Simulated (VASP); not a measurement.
NbC: transverse stress against strain

NbC (rock salt, Fm-3m, 11.259 Å³/atom and stress up to 0.09 GPa in the relaxed cell, cube axes along x, y and z) under a strain ε along a cube axis (axis z), the other axes held. PBE in VASP (plane waves, PAW), 600 eV, 18×18×18 Γ-centred mesh, Methfessel-Paxton smearing 0.10 eV; ions are relaxed, or left where forces stay under 0.02 eV/Å, within the symmetry of each cell. Stress is positive for a compressed cell.

Here s stands for strain and y for stress xx.

```csv
strain (%),stress xx (GPa)
-3.00,?
-1.50,2.02
-1.00,1.31
-0.50,0.60
0.00,-0.09
0.50,-0.76
1.00,-1.39
1.50,-1.99
```

Fit y of the 7 rows that show it with a straight line. Means: s 0, y -0.043. About the means, the sum of products is -9.3950 and the sum of squares of s is 7.0000; the slope is their ratio. Least squares gives y = -0.043 - 1.3421·s. Residuals (row less fit): 0.050, 0.011, -0.028, -0.047, -0.046, -0.005, 0.066; standard error 0.049 (degrees of freedom: 5). The slope gives the elastic constant C12 = about 130 GPa.

Task: Predict the withheld y at s = -3.00 from the fit, and compare with the calculation.

Result: y = -0.043 - 1.3421 × (-3.0) = 3.983 GPa. The calculation gives 4.10 GPa, 0.117 GPa above the prediction (1.9 % of the range of y in the table). The row lies outside the fitted rows, so this is an extrapolation. From the scatter of the fitted rows alone, a prediction at this place has a standard error of 0.077 GPa, so the miss is 1.5 times that.

A polynomial of degree 2 through the 12 other runs of the series gives 4.27 there. In a metal these values are sensitive to mesh and smearing; energies are taken to zero smearing, stresses follow the free energy. The runs aren't spin-polarised. For NbC: vASP warned that the highest band is occupied, so more bands are needed. For NbC: the electron count is odd and the run is not spin-polarised, which forces a metal. Rows are the converged runs of the series near zero and its far end, less any whose ions stayed unrelaxed beside relaxed ones; series whose fitted rows scatter by over a few per cent of the range, as at a crossing or softening among them, aren't shown in this form. Most that stay on the fit to the last digits aren't either.
